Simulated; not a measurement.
```
CELL_PARAMETERS angstrom
      6.26745     0.00562     0.00283
     -3.12886     5.43058    -0.00283
      0.00455    -0.00263    10.01592
ATOMIC_POSITIONS crystal
  Al 0.16928 0.33418 0.99855
  Al 0.16723 0.33541 0.49659
  Al 0.16578 0.83422 0.99765
  Al 0.16936 0.83064 0.50051
  Al 0.66411 0.33589 0.99590
  Si 0.66651 0.33349 0.49583
  Al 0.66582 0.83072 0.99855
  Al 0.66459 0.83277 0.49659
  Al 0.33518 0.16656 0.25139
  Al 0.32985 0.16048 0.74353
  Al 0.33222 0.66778 0.24977
  Al 0.33112 0.66888 0.75282
  Al 0.83104 0.16896 0.24835
  Si 0.83386 0.16614 0.75031
  Al 0.83344 0.66482 0.25139
  Al 0.83952 0.67015 0.74353
  N  0.16351 0.33237 0.18774
  N  0.14749 0.32676 0.69508
  N  0.16628 0.83372 0.18609
  N  0.16955 0.83045 0.69485
  N  0.66723 0.33277 0.18261
  N  0.67740 0.32260 0.68879
  N  0.66763 0.83649 0.18774
  N  0.67324 0.85251 0.69508
  C  0.34697 0.17128 0.44851
  N  0.33326 0.16794 0.93458
  N  0.33436 0.66564 0.44137
  N  0.33399 0.66601 0.94046
  N  0.82658 0.17342 0.44254
  N  0.83282 0.16718 0.92821
  C  0.82872 0.65303 0.44851
  N  0.83206 0.66674 0.93458
```

The mixing enthalpy is taken against the end members in the wurtzite type (which need not be the stable form of CSi), relaxed in the same cell and mesh.

Methods: PBE (plane waves to 420 eV, PAW); HSE06 (plane waves to 420 eV, PAW). Geometries and values that name no level are of the first. Spin–orbit coupling is left out; PBE gaps are too small against experiment. Its k-point mesh 4×4×2, Fermi–Dirac width 0.01 eV. HSE06 ran on meshes of its own (3×3×2); its edges and gaps are taken over the mesh and over extra points off it, mostly where PBE has its edges.

Give the composition and order of this alloy cell, and its volume, bond lengths, mixing enthalpy and gap.

A 32-atom cell of (Al,Si)(N,C) started in the wurtzite structure, site fractions Al 0.875, Si 0.125, N 0.875, C 0.125, short-range order -0.05 among the nearest mixed sites of the first mixed sublattice (0 is random, a negative value favours unlike neighbours), space group Cm at the end.
The volume per atom is 10.66 Å³ and the Al–N bonds (within 1.22 times the sum of covalent radii) is 1.918 Å on average, from 1.847 to 1.991 (50). The Al–C bonds (within 1.22 times the sum of covalent radii) comes out as 1.942 Å on average, from 1.924 to 1.975 (6), the N–Si bonds (within 1.22 times the sum of covalent radii) is 1.821 Å on average, from 1.782 to 1.936 (6) and the C–Si bonds (within 1.22 times the sum of covalent radii) is 1.800 Å on average, from 1.800 to 1.800 (2). The mixing enthalpy per site of the first mixed sublattice is 137 meV. The departure of the mean lattice parameter from Vegard's line is under 0.15 %, inside the noise of the relaxations and the PBE gap over the mesh and listed points off it is 2.35 eV. The HSE06 gap (3×3×2 mesh) comes out as 3.47 eV.
